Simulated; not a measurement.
Si (Fd-3m), r2SCAN with spin-orbit coupling, rigid bands: band gap 0.75 eV, N_c = 2.95e19 cm⁻³ and N_v = 2.00e19 cm⁻³ at 300 K, conductivity masses of 0.281 mₑ (electrons) and 0.349 mₑ (holes). Take k_BT = 0.02585 eV.

Problem. What thermal injection velocity √(2k_BT/πm) limits a ballistic channel?

Solution. 1.01e7 cm/s for electrons and 9.11e6 cm/s for holes, a ratio of √(m_h/m_e) = 1.11, for dilute carriers.

Problem. What built-in voltage has an abrupt junction with N_A = 1e16 and N_D = 1e17 cm⁻³, all dopants ionised?

Solution. V_bi = E_g/e − (k_BT/e) ln(N_c N_v/(N_A N_D)) = 0.75 − 0.02585 × 13.29 = 0.41 V. It follows the computed gap one for one.

Problem. A film of it is 3 nm thick. Estimate the confinement energies in an infinite well.

Solution. ħ²π²/(2m t²) = 0.376 eV·nm²/(m/mₑ × t²) gives 149 meV for electrons and 120 meV for holes, so the gap would widen to about 1.02 eV. Finite barriers and nonparabolic bands lower this, and with several valleys or bands the heaviest mass along the normal sets the lowest level, not this average.

Rigid, parabolic bands with the computed gap; masses take one relaxation time for all states. Geometry: cell and atoms relaxed with PBEsol.
